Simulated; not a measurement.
A calculation on TaN (P-6m2, No. 187, 2 atoms in the cell; start COD 1538016; the formula has other measured phases) returned lattice constant a 2.936 Å, lattice parameter c 2.885 Å, cohesive energy 7.71 eV/atom.

### Question
Which level of theory produced these numbers?
(A) r²SCAN
(B) r²SCAN+rVV10
(C) LDA
(D) PBE-D3(BJ)

### Answer
A, r²SCAN

The others give: LDA 2.907 Å, 2.851 Å, 9.25 eV/atom; PBE-D3(BJ) 2.928 Å, 2.881 Å, 8.30 eV/atom; r²SCAN+rVV10 2.930 Å, 2.880 Å, 7.99 eV/atom.

Unless a cell is named, each level is at its own relaxed cell (LDA 10.43, PBE-D3(BJ) 10.70, r²SCAN 10.77, r²SCAN+rVV10 10.71 Å³/atom).

Caveats: the relaxation could not lower the start's symmetry, so the cell can be a saddle point above a distorted one (LDA, PBE-D3(BJ), r²SCAN+rVV10, r²SCAN). The program's density-functional and Hartree–Fock values are scalar-relativistic unless marked +SOC, with PAW data made under PBE.
